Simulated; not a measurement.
CsCdBr3 (P6₃/mmc, No. 194, 10 atoms in the cell; start COD 1527655) was calculated with LDA (plane waves, PAW).

Run with plane-wave cutoff 520 eV, 6×6×6 k mesh, Fermi–Dirac smearing 0.01 eV, scalar-relativistic PAW data made under PBE.

Cell (measured lattice):

```
CdCsBr3
1.0
    7.86100     0.00000     0.00000
   -3.93050     6.80783     0.00000
    0.00000     0.00000     6.72600
Cs Cd Br
2 2 6
Direct
  0.33333   0.66667   0.75000
  0.66667   0.33333   0.25000
  0.00000   0.00000   0.50000
  0.00000   0.00000   0.00000
  0.83330   0.66660   0.75000
  0.16670   0.33340   0.25000
  0.66660   0.83330   0.25000
  0.33340   0.16670   0.75000
  0.83330   0.16670   0.75000
  0.16670   0.83330   0.25000
```

### Question
Estimate the band gap that the calculation returns.

### Answer

- band gap: 2.55 eV

Note: the file's cell can be that of a phase stable at another temperature; cell and atoms aren't relaxed at this level (pressure -3.0 GPa).

Spin–orbit coupling is not included.

The computed numbers hold no vibrational or temperature effects.

It cost around 2.8 core-minutes (rough) of CPU time.
